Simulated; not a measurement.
Consider LiCl in the rock salt structure (space group Fm-3m, No. 225).

```yaml
crystal:
  lattice:
    - [0.00000, 2.57519, 2.57519]
    - [2.57519, 0.00000, 2.57519]
    - [2.57519, 2.57519, 0.00000]
  atoms:
    - { symbol: Li, position: [0.00000, 0.00000, 0.00000] }
    - { symbol: Cl, position: [0.50000, 0.50000, 0.50000] }
```

Cartesian axes are those of the cell as printed.

Level of theory: PBE, PAW, 420 eV (scalar-relativistic without spin-orbit coupling).

Strains are applied to the cell and any free atomic positions relax.

One change was made to it. Results:

| quantity | base | after |
|---|---|---|
| energy relative to the base (free energy F) | 0 meV/atom | +0.7 meV/atom |
| band gap | 6.26 eV | 6.19 eV |
| gap character | direct at Γ | direct at Γ |

Q: What was done to the base?
A) tensor shear ε_xy = +0.29 %
B) tensor shear ε_xy = +1.14 %
C) tensor shear ε_xy = +2.00 %

A: B, tensor shear ε_xy = +1.14 %. For comparison, the band gap in the other runs: tensor shear ε_xy = +2.00 % gives 6.13 eV; tensor shear ε_xy = +0.29 % gives 6.24 eV.

No phonon test of stability was made. k-point labels follow each cell's own Brillouin zone.
